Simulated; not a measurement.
**Thickness series in Ba**

Start from Ba in the bcc (W type) structure (space group Im-3m, No. 229).

```
Ba
1.0
   -2.44083     2.44083     2.44083
    2.44083    -2.44083     2.44083
    2.44083     2.44083    -2.44083
Ba
1
Direct
  0.00000   0.00000   0.00000
```

Cartesian axes are those of the cell as printed.

Free-standing slabs (1 atom(s) a layer) normal to [110] with 15 Å of vacuum; in-plane cell held at bulk.

All numbers come from PBEsol, scalar-relativistic without spin-orbit coupling, earlier PAW set.

Notes on the quantities. excess energy per area of both faces: slab less bulk energy over the cell's area: twice a surface energy; uncertain by up to 0.07 J/m²; layer's space group: with vacuum.

```csv
case,thickness between the outermost nuclei,excess energy per area of both faces,layer's space group,shortest interatomic distance
base,–,–,–,4.228 Å
1 layer,–,–,Cmmm (No. 65),4.228 Å
2 layers,3.32 Å,0.72 J/m²,Cmme (No. 67),4.117 Å
3 layers,6.78 Å,0.74 J/m²,Cmmm (No. 65),4.175 Å
4 layers,10.22 Å,0.74 J/m²,Cmme (No. 67),4.169 Å
5 layers,13.67 Å,0.74 J/m²,Cmmm (No. 65),4.171 Å
6 layers,17.14 Å,0.74 J/m²,Cmme (No. 67),4.174 Å
7 layers,20.59 Å,0.7 J/m²,Cmmm (No. 65),4.171 Å
```

Slab and bulk use different k-meshes, which limits the precision of the excess energy. Whether these cells are dynamically stable was not tested.
